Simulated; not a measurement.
## Br on the 1x1 (110) surface of rutile TiO2 (cut with top plane O), one in a 2x1 cell, started at the site 'over O at depth 1.2 Å'

Host crystal: rutile TiO2, with a band gap (PBE, scalar-relativistic without spin-orbit coupling).

Computed with PBE (plane waves to 420 eV, PAW).

Model: 49-atom slab, 12.7 Å thick at the start under the adsorbate, 4x3x1 mesh, Fermi-Dirac 0.01 eV, dipole correction, 24 atoms held, the rest relaxed; held to the start's symmetry, so lower structures may exist; spin-polarised, ending with about 1.0 μB a cell; orders that need a larger cell were not tried, no spin-orbit, no U, no dispersion correction. At the end its nearest host atom is an O, and the nearest Ti are too far away for a Ti–Br bond. In PBE it is, or lies within 0.03 eV of, the lowest of the starts that converged.

* **adsorption energy against ½ Br2(g)**: 0.97 eV
* **change of the step from the bottom to the top vacuum level, against the clean slab**: 0.33 eV
* **energy released by relaxation**: 1.01 eV
* **height of the binding atom over the mean of the host atoms within 0.3 Å of the top one**: 1.264 Å
* **magnetic moment of the cell**: 1.00 μB
* **nearest host atoms of the binding atom**: O at 2.57 Å, O at 3.10 Å, Ti at 3.20 Å
* **largest move of a host atom**: 0.16 Å
* **caution**: the clean host was not checked against rearrangement in a larger or rattled cell
* **note**: in the relaxation the adsorbate left its starting site by 0.8 Å
* **cost**: very roughly 40 core-minutes

A negative adsorption energy means that the adsorbate is more stable on the surface than in its reference.
